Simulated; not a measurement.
Start of a relaxation of rock-salt ScAs (0 0 1) on zinc-blende GaAs (0 0 1) (film strained to the substrate, faces as cut), prepared with a machine-learned potential:

```
CELL_PARAMETERS angstrom
      4.06279     0.00000    -0.02681
      0.00000     4.06279     0.14286
     -0.51800     2.31581    26.85160
ATOMIC_POSITIONS crystal
  As 0.97443 0.51660 0.14585
  As 0.49193 0.13968 0.03697
  As 0.02807 0.35926 0.36266
  As 0.51001 0.93121 0.25532
  As 0.04966 0.14889 0.57877
  As 0.53809 0.75972 0.46951
  Ga 0.00442 0.96954 0.20098
  Ga 0.45585 0.59378 0.09186
  Ga 0.03174 0.82240 0.41641
  Ga 0.52231 0.38996 0.30928
  Ga 0.53975 0.22398 0.52256
  As 0.07711 0.45492 0.75598
  As 0.56292 0.05422 0.66015
  As 0.10791 0.23537 0.95824
  As 0.59130 0.85168 0.86037
  Sc 0.56974 0.93931 0.76025
  Sc 0.06102 0.58226 0.65080
  Sc 0.60826 0.70880 0.96037
  Sc 0.09660 0.36736 0.85682
```

These are PBE (plane waves to 420 eV, PAW) values and carry that method's errors. No spin–orbit coupling; the runs are not spin-polarised. Its k-point mesh 8×8×1, Fermi–Dirac width 0.05 eV.

Held fixed: cell quantities a, b, gamma; free forces relaxed under 0.04 eV/Å.

Q: What does it relax into, and how much energy is released?

A: The energy falls by 0.496 eV, and the end has space group P1.

```
CELL_PARAMETERS angstrom
      4.05954     0.00527    -0.16457
      0.00059     4.06184     0.16776
     -1.42468     2.47758    26.91202
ATOMIC_POSITIONS crystal
  As 0.88325 0.51090 0.14600
  As 0.46260 0.10358 0.04051
  As 0.02996 0.32173 0.36135
  As 0.46514 0.91688 0.25371
  As 0.15384 0.12350 0.58072
  As 0.59998 0.72723 0.46930
  Ga 0.93252 0.96283 0.20016
  Ga 0.34458 0.56026 0.09182
  Ga 0.06551 0.77408 0.41534
  Ga 0.49650 0.36914 0.30777
  Ga 0.59790 0.17974 0.52333
  As 0.06603 0.47386 0.75654
  As 0.57998 0.05412 0.65914
  As 0.12488 0.33939 0.96134
  As 0.62166 0.88330 0.85949
  Sc 0.55352 0.97252 0.75888
  Sc 0.08204 0.55895 0.65416
  Sc 0.63809 0.83673 0.95716
  Sc 0.12311 0.38021 0.85642
```
